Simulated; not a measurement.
CaF2-ML on SnS2 (SnS2 octahedral (1T); facing F atop S, held by symmetry; CaF2-ML a predicted or substrate-bound sheet, here free; layers strained to one cell), space group P3m1.

The geometry comes from a PBE+D3(BJ) relaxation.

```
CELL_PARAMETERS angstrom
      3.66429     0.00000     0.00000
     -1.83214     3.17337     0.00000
      0.00000     0.00000    25.96000
ATOMIC_POSITIONS crystal
  S  0.66667 0.33333 0.34291
  Sn 0.00000 0.00000 0.40008
  S  0.33333 0.66667 0.45728
  F  0.33333 0.66667 0.58487
  Ca 0.00000 0.00000 0.62019
  F  0.66667 0.33333 0.65593
```

Level of theory: HSE06 (plane waves to 420 eV, PAW). Scalar-relativistic, without spin–orbit coupling. Its k-point mesh 9×9×1, Fermi–Dirac width 0.01 eV. HSE06 ran on meshes of its own (9×9×1); its edges and gaps are taken over the mesh and over extra points off it, mostly where PBE has its edges. A dipole correction is on.

**Question.** List the levels next to the gap at (0.000, 0.111, 0.000) of this cell's own (folded) zone, from the top of the valence band (the table ends after a fixed count of bands, which can cut a degenerate set).

**Answer.** 
```csv
band,E − E_v (eV)
v4,-0.911
v3,-0.890
v2,-0.624
v1,0.000
c1,3.802
c2,5.414
c3,6.242
c4,6.532
```
